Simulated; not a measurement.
Model: beta-cristobalite SiO2(100) with geminal silanols, 2x2 cell, lowest Si atoms H-capped and held; cell 10.3 x 10.3 Å; in-plane lattice constant set by hand; about 5 Å thick over the host's atoms, 20 atoms held. These are PBE-D3(BJ) (plane waves to 420 eV, PAW) values and carry that method's errors. k mesh 1 x 1 x 1. The slab states were run without spin polarisation. No spin-orbit coupling. No Hubbard U. A thicker slab, a larger cell or a denser mesh can move such energies by a tenth of an eV or more. Energies are static: no zero-point or thermal part. Each state was relaxed from one prepared geometry.

One TaF5 a cell is brought to beta-cristobalite SiO2(100) with geminal silanols. Relaxed result near the molecule:

| atom | x (Å) | y (Å) | z (Å) |
|---|---|---|---|
| O(36) | 1.534 | 10.317 | 6.564 |
| H(37) | 1.566 | 9.494 | 7.083 |
| O(40) | 1.568 | 5.091 | 6.531 |
| H(41) | 1.443 | 4.842 | 7.464 |
| H(45) | 3.146 | 10.853 | 6.607 |
| O(46) | 6.646 | 10.308 | 6.607 |
| H(47) | 6.494 | 9.582 | 7.238 |
| O(48) | 6.592 | 5.182 | 6.696 |
| H(49) | 6.379 | 5.083 | 7.644 |
| O(50) | 4.000 | 5.881 | 6.724 |
| H(51) | 3.060 | 5.532 | 6.489 |
| Ta(a0) | 3.947 | 6.925 | 8.669 |
| F(a1) | 2.640 | 5.603 | 9.063 |
| F(a2) | 3.919 | 7.780 | 10.313 |
| F(a3) | 5.288 | 8.016 | 7.860 |
| F(a4) | 2.584 | 7.985 | 7.860 |
| F(a5) | 5.329 | 5.679 | 9.117 |

Problem. What is the adsorption energy against the free TaF5 and the slab before, and how much of it is dispersion?

Solution. -1.47 eV (negative: bound); the D3 term gives -0.38 eV of it. Bonds to the surface: O(50)-Ta(a0) 2.21 Å.

Here TaF5 is the monomer. The cristobalite slab is an idealised model of a hydroxylated silica surface, not a relaxed bulk phase.
